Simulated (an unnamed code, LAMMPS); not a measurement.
## Pair distribution: Amorphous carbon, 512 atoms, cooled at 50 K/ps under 3 GPa

Cell 16.93 × 16.93 × 16.93 Å, C512, 512 atoms. Prepared with LCBOP (C.lcbop) run with LAMMPS: heated to 4700 K at 1.8 g/cm3, cooled to 500 K at 50 K/ps under 3 GPa, released and minimised. 

Single point with PBE, support functions at accuracy medium on the grid of 420 eV (PAW; the unnamed code).

The curve and the bonding describe the atoms as held in this single point. They were moved away from the LCBOP minimum, which changed some bonds, and aren't relaxed in PBE either, with force components up to 2.079 eV/Å left. So this is neither LCBOP's nor PBE's own minimum.

```tsv
r (Å)	g(r)
1.050	0.000
1.150	0.000
1.250	0.038
1.350	2.49
1.450	6.71
1.550	1.48
1.650	0.097
1.750	0.019
1.850	0.009
1.950	0.008
2.050	0.021
2.150	0.057
2.250	0.349
2.350	1.33
2.450	2.51
2.550	1.97
2.650	1.09
2.750	0.717
2.850	0.693
2.950	0.748
3.050	0.769
3.150	0.873
3.250	0.817
3.350	0.950
3.450	0.940
3.550	1.06
3.650	1.25
3.750	1.26
3.850	1.04
3.950	0.812
4.050	0.873
4.150	0.886
4.250	0.978
4.350	0.976
4.450	0.985
4.550	1.05
4.650	1.10
4.750	1.11
4.850	1.09
4.950	1.09
5.050	0.980
5.150	0.978
5.250	0.888
5.350	0.926
5.450	0.993
5.550	0.936
5.650	1.03
5.750	1.04
5.850	1.05
5.950	1.02
6.050	0.985
6.150	1.01
6.250	1.03
6.350	0.990
6.450	0.958
6.550	0.956
6.650	0.957
6.750	0.975
6.850	1.03
6.950	1.05
```

**Question.** What do the first shell and the bonding look like?

**Answer.** 
coordination (neighbours within 1.679 Å): 5.1 % 2-fold, 91.0 % 3-fold, 3.9 % 4-fold
C-C bonds, mean ± spread: 1.448 ± 0.058 Å
bond angles, mean ± spread: 118.8° ± 12.0°
